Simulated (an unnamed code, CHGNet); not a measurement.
Lattice parameter c of SrO2 (I4/mmm, No. 139; structure not from a measured cell) at several levels of theory

No measured value is used here.

**Question.** Put these levels in order of the lattice parameter c that they give for SrO2 (I4/mmm, No. 139; structure not from a measured cell), smallest first: CHGNet-r²SCAN, LDA (unnamed code), PBE-D3(BJ) (unnamed code).

**Answer.** LDA (6.461 Å), CHGNet-r²SCAN (6.624 Å), PBE-D3(BJ) (6.706 Å)

PBE-D3(BJ), CHGNet-r²SCAN: the relaxation could not lower the start's symmetry, so the cell can be a saddle point above a distorted one. The unnamed code's density-functional and Hartree–Fock values are scalar-relativistic unless marked +SOC, with PAW data made under PBE.

Machine-learned potentials (CHGNet-r²SCAN) are trained on DFT data: a solid inside that data is no test of them.
